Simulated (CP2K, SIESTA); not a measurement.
A CP2K input for a self-consistent single point of CaSi₃Pt (P1, 5 atoms in the cell) (DFT LDA (Pade form), GPW, DZVP-MOLOPT-SR-GTH basis, GTH-PADE potentials (GTH_POTENTIALS)):

```
&GLOBAL
  PROJECT run
  RUN_TYPE ENERGY_FORCE
  PRINT_LEVEL MEDIUM
&END GLOBAL
&FORCE_EVAL
  METHOD Quickstep
  STRESS_TENSOR ANALYTICAL
  &DFT
    BASIS_SET_FILE_NAME BASIS_MOLOPT
    POTENTIAL_FILE_NAME GTH_POTENTIALS
    &QS
      METHOD GPW
      EPS_DEFAULT 1E-11
    &END QS
    &MGRID
      CUTOFF 500
      REL_CUTOFF 50
      NGRIDS 5
    &END MGRID
    &SCF
      SCF_GUESS ATOMIC
      EPS_SCF 1E-7
      MAX_SCF 100
      ADDED_MOS 8
      &DIAGONALIZATION
        ALGORITHM STANDARD
      &END DIAGONALIZATION
      &MIXING
        METHOD BROYDEN_MIXING
        ALPHA 0.3
        NBUFFER 10
        BETA 1.5
      &END MIXING
      &SMEAR ON
        METHOD FERMI_DIRAC
        ELECTRONIC_TEMPERATURE [K] 1578.21
      &END SMEAR
    &END SCF
    &KPOINTS
      SCHEME MONKHORST-PACK 9 9 9
    &END KPOINTS
    &XC
      &XC_FUNCTIONAL PADE
      &END XC_FUNCTIONAL
    &END XC
    &PRINT
      &MO
        EIGENVALUES T
        OCCUPATION_NUMBERS T
        NDIGITS 8
        FILENAME mo
        &EACH
          QS_SCF 0
        &END EACH
        ADD_LAST NUMERIC
      &END MO
      &MULLIKEN ON
      &END MULLIKEN
    &END PRINT
  &END DFT
  &SUBSYS
    &CELL
      A 5.75935700 0.00000000 0.00000000
      B 2.65222100 5.11232900 0.00000000
      C -4.20578900 -2.55616500 2.99124600
      PERIODIC XYZ
    &END CELL
    &COORD
      Ca       0.05236878     0.05730410    -0.03390876
      Si       3.45276662     2.06114534     0.04442898
      Si       1.44630103     2.60241037     1.53675861
      Si       2.93819159     0.00703432     1.43904657
      Pt       5.32840977     3.30567027     0.00492060
    &END COORD
    &KIND Ca
      BASIS_SET DZVP-MOLOPT-SR-GTH-q10
      POTENTIAL GTH-PADE-q10
    &END KIND
    &KIND Si
      BASIS_SET DZVP-MOLOPT-SR-GTH-q4
      POTENTIAL GTH-PADE-q4
    &END KIND
    &KIND Pt
      BASIS_SET DZVP-MOLOPT-SR-GTH-q18
      POTENTIAL GTH-PADE-q18
    &END KIND
  &END SUBSYS
  &PRINT
    &FORCES ON
    &END FORCES
    &STRESS_TENSOR ON
    &END STRESS_TENSOR
  &END PRINT
&END FORCE_EVAL
```

Question: Give the SIESTA input for the same structure, mesh, smearing and functional.

Answer: One input that does it (others would too):

```
# files in the folder: Ca.psml Si.psml Pt.psml (PseudoDojo LDA standard)
SystemName  CaSi3Pt
SystemLabel siesta

NumberOfAtoms                5
NumberOfSpecies              3
%block ChemicalSpeciesLabel
  1 20 Ca
  2 14 Si
  3 78 Pt
%endblock ChemicalSpeciesLabel
LatticeConstant              5.759357 Ang
%block LatticeVectors
    -0.367251066    0.367251066    0.854548520
     0.367251066   -0.367251066    0.854548520
     0.367251066    0.367251066   -0.854548520
%endblock LatticeVectors
AtomicCoordinatesFormat      Bohr
%block AtomicCoordinatesAndAtomicSpecies
    -0.016219893   -0.074400464    0.140810639  1
     0.016715523    0.102019847    7.598696373  2
     4.021378233    0.085572124    4.889765683  2
    -0.108175252    3.953992533    4.751680111  2
     0.083317807   -0.070167623   11.849066429  3
%endblock AtomicCoordinatesAndAtomicSpecies

XC.functional                LDA
XC.authors                   PW92
PAO.BasisSize                DZP
PAO.EnergyShift              0.005 Ry
MeshCutoff                   300 Ry
%block kgrid.MonkhorstPack
    9   0   0  0.0
    0   9   0  0.0
    0   0   9  0.0
%endblock kgrid.MonkhorstPack
OccupationFunction           FD
ElectronicTemperature        0.136 eV

MaxSCFIterations             150
SCF.Mixer.Method             Broyden
SCF.Mixer.Weight             0.25
SCF.Mixer.History            8
SCF.DM.Tolerance             1.0E-04
Diag.ParallelOverK           true
WriteForces                  true
Charge.Mulliken              end
```

Basis, cutoffs, solver keys and any potentials are the target program's own. This input uses DFT, LDA PW92, numerical atomic orbitals DZP, PseudoDojo LDA standard norm-conserving potentials (rewritten from UPF to PSML). LDA parametrisations can differ slightly between programs.

The starting cell comes from a database of computed structures (which also holds hypothetical and non-ambient phases and stackings), without a prior relaxation at this level. For this run, on top of that: atoms moved at random.
